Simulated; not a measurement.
OH on the 1x1 (110) surface of zinc-blende InP (cut with top plane In + P), one in a 2x1 cell, started at the site 'top P'

Calculation: r2SCAN, at the PBE geometry and the start's symmetry (plane waves to 500 eV, PAW).

Slab: 22 atoms, 9.0 Å thick at the start under the adsorbate (thin: gaps and levels are the slab's own); k 3x4x1, smearing 0.01 eV, dipole-corrected; single point; no symmetry held, on the structure that PBE left; spin-polarised, ending with about 1.0 μB a cell; orders that need a larger cell were not tried, no spin-orbit, no U, no dispersion correction. The program's check for a lower electronic state was not made.

```
Quantity                                                                                                                 Result
--------------------------------------------------------------------------------------  ---------------------------------------
adsorption energy against H2O(g) − ½ H2(g) at the same level                                                            0.75 eV
change of the step from the bottom to the top vacuum level, against the clean slab                                     -0.19 eV
height of the binding atom over the mean of the host atoms within 0.3 Å of the top one                                  1.011 Å
magnetic moment of the cell                                                                                             1.00 μB
nearest host atoms of the binding atom                                                  P at 1.68 Å, In at 3.44 Å, In at 3.48 Å
```

A negative adsorption energy means that the adsorbate is more stable on the surface than in its reference.
